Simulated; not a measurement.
Results of PBEsol (plane waves, PAW) for ZnS (R3m, No. 160, 36 atoms in the cell; start mp-1200568; a measured phase of this formula has another space group).

Settings: plane-wave cutoff 520 eV, 8×8×8 k mesh, Fermi–Dirac smearing 0.01 eV, scalar-relativistic PAW data made under PBE.

Cell (relaxed at this level):

```cif
data_S18Zn18
_chemical_formula_sum 'Zn18 S18'
_space_group_name_H-M_alt 'P 1'
_space_group_IT_number 1
_cell_length_a 55.77518
_cell_length_b 55.77518
_cell_length_c 55.77518
_cell_angle_alpha 3.889
_cell_angle_beta 3.889
_cell_angle_gamma 3.889
loop_
_space_group_symop_operation_xyz
  'x, y, z'
loop_
_atom_site_label
_atom_site_type_symbol
_atom_site_fract_x
_atom_site_fract_y
_atom_site_fract_z
_atom_site_occupancy
Zn1 Zn 0.99997 0.99997 0.99997 1
Zn2 Zn 0.94445 0.94445 0.94445 1
Zn3 Zn 0.88889 0.88889 0.88889 1
Zn4 Zn 0.83336 0.83336 0.83336 1
Zn5 Zn 0.79630 0.79630 0.79630 1
Zn6 Zn 0.72222 0.72222 0.72222 1
Zn7 Zn 0.64814 0.64814 0.64814 1
Zn8 Zn 0.57408 0.57408 0.57408 1
Zn9 Zn 0.53702 0.53702 0.53702 1
Zn10 Zn 0.48150 0.48150 0.48150 1
Zn11 Zn 0.42594 0.42594 0.42594 1
Zn12 Zn 0.35184 0.35184 0.35184 1
Zn13 Zn 0.29631 0.29631 0.29631 1
Zn14 Zn 0.25925 0.25925 0.25925 1
Zn15 Zn 0.18519 0.18519 0.18519 1
Zn16 Zn 0.11114 0.11114 0.11114 1
Zn17 Zn 0.07408 0.07408 0.07408 1
Zn18 Zn 0.03702 0.03702 0.03702 1
S1 S 0.98610 0.98610 0.98610 1
S2 S 0.93055 0.93055 0.93055 1
S3 S 0.87499 0.87499 0.87499 1
S4 S 0.81949 0.81949 0.81949 1
S5 S 0.78243 0.78243 0.78243 1
S6 S 0.70833 0.70833 0.70833 1
S7 S 0.63427 0.63427 0.63427 1
S8 S 0.56021 0.56021 0.56021 1
S9 S 0.52315 0.52315 0.52315 1
S10 S 0.46760 0.46760 0.46760 1
S11 S 0.41204 0.41204 0.41204 1
S12 S 0.33794 0.33794 0.33794 1
S13 S 0.28244 0.28244 0.28244 1
S14 S 0.24538 0.24538 0.24538 1
S15 S 0.17132 0.17132 0.17132 1
S16 S 0.09727 0.09727 0.09727 1
S17 S 0.06021 0.06021 0.06021 1
S18 S 0.02316 0.02316 0.02316 1
```

Question: Predict the band gap.

Answer: 
* **band gap**: 2.11 eV (direct)

Computed values are for the static lattice.

The result took roughly 50 core-minutes.

A start named mp-… is a Materials Project structure, which need not be a measured phase.

The program is a first-principles code.
